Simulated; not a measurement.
A structure of hexagonal WC (1 0 0) on tetragonal BaTiO3 (0 0 1) (film strained to the substrate, started from cuts of the bulks and a machine-learned relaxation; slabs Ba4Ti4O12 and W8C8, which can lie off the formulas) off equilibrium:

```yaml
crystal:
  lattice:
    - [3.98572, 0.00000, -0.01532]
    - [0.00000, 3.98572, 0.01837]
    - [1.54940, -1.85919, 29.81309]
  atoms:
    - { symbol: Ba, position: [0.93614, 0.07232, 0.12751] }
    - { symbol: Ti, position: [0.45132, 0.55383, 0.06219] }
    - { symbol: O, position: [0.44922, 0.55952, 0.12404] }
    - { symbol: O, position: [0.48852, 0.00983, 0.05686] }
    - { symbol: O, position: [0.99283, 0.51401, 0.05693] }
    - { symbol: Ba, position: [0.88460, 0.13178, 0.26908] }
    - { symbol: Ti, position: [0.40304, 0.60908, 0.20098] }
    - { symbol: O, position: [0.39128, 0.62794, 0.26283] }
    - { symbol: O, position: [0.42263, 0.08873, 0.19486] }
    - { symbol: O, position: [0.92523, 0.59101, 0.19489] }
    - { symbol: Ba, position: [0.83519, 0.18877, 0.40966] }
    - { symbol: Ti, position: [0.35725, 0.65523, 0.34132] }
    - { symbol: O, position: [0.34152, 0.68719, 0.40303] }
    - { symbol: O, position: [0.36482, 0.16540, 0.33542] }
    - { symbol: O, position: [0.86681, 0.66373, 0.33540] }
    - { symbol: Ba, position: [0.77939, 0.25229, 0.55328] }
    - { symbol: Ti, position: [0.30303, 0.72141, 0.48205] }
    - { symbol: O, position: [0.29943, 0.73799, 0.54270] }
    - { symbol: O, position: [0.31919, 0.21277, 0.47647] }
    - { symbol: O, position: [0.82276, 0.71479, 0.47654] }
    - { symbol: W, position: [0.00549, 0.49741, 0.68697] }
    - { symbol: W, position: [0.50485, 0.99648, 0.68695] }
    - { symbol: C, position: [0.89797, 0.85573, 0.63774] }
    - { symbol: C, position: [0.14257, 0.10122, 0.63796] }
    - { symbol: W, position: [0.22390, 0.78474, 0.77568] }
    - { symbol: W, position: [0.72224, 0.28595, 0.77570] }
    - { symbol: C, position: [0.99212, 0.01267, 0.72203] }
    - { symbol: C, position: [0.49461, 0.50984, 0.71576] }
    - { symbol: W, position: [0.44029, 0.07382, 0.86366] }
    - { symbol: W, position: [0.94037, 0.57379, 0.86324] }
    - { symbol: C, position: [0.21238, 0.29797, 0.80565] }
    - { symbol: C, position: [0.71186, 0.79856, 0.80566] }
    - { symbol: W, position: [0.66279, 0.36904, 0.94762] }
    - { symbol: W, position: [0.15144, 0.85634, 0.94744] }
    - { symbol: C, position: [0.42930, 0.58679, 0.89241] }
    - { symbol: C, position: [0.92925, 0.08709, 0.89246] }
```

All values below come from PBE (plane waves to 420 eV, PAW). Scalar-relativistic, without spin–orbit coupling; the runs are not spin-polarised. Its k-point mesh 8×8×1, Fermi–Dirac width 0.05 eV.

**Question.** What forces act on the atoms (eV/Å, in the order given), and what is the pressure?

**Answer.** 
```
atom      Fx      Fy      Fz
----  ------  ------  ------
Ba1    0.064  -0.059   0.220
Ti2    0.263  -0.318   1.208
O3    -0.069   0.062  -0.726
O4    -0.063   0.434  -0.649
O5    -0.487   0.053  -0.684
Ba6    0.010   0.014  -0.072
Ti7   -0.072   0.076   0.297
O8     0.021  -0.020  -0.182
O9     0.005  -0.020   0.009
O10    0.031  -0.003   0.005
Ba11   0.023  -0.026  -0.089
Ti12  -0.042  -0.068   0.182
O13    0.003   0.000  -0.140
O14    0.023   0.022   0.018
O15    0.029   0.008   0.026
Ba16  -0.122   0.106  -0.761
Ti17  -0.029   0.027   0.040
O18   -0.018   0.012   0.138
O19    0.025  -0.009   0.096
O20    0.008  -0.014   0.085
W21    0.052   0.024   1.443
W22    0.015  -0.041   1.450
C23    1.160   1.097  -0.526
C24   -1.145  -1.151  -0.511
W25   -0.133   0.074   0.420
W26    0.063  -0.026   0.340
C27    0.004   0.004  -1.192
C28    0.030  -0.047   0.364
W29   -0.038   0.045  -1.317
W30   -0.018   0.010  -1.079
C31   -0.077  -0.021   0.036
C32    0.057   0.053   0.027
W33    0.217  -0.208  -0.240
W34    0.237  -0.074   0.454
C35   -0.027   0.007   0.699
C36   -0.001  -0.022   0.613
```

Pressure: 0.02 GPa.
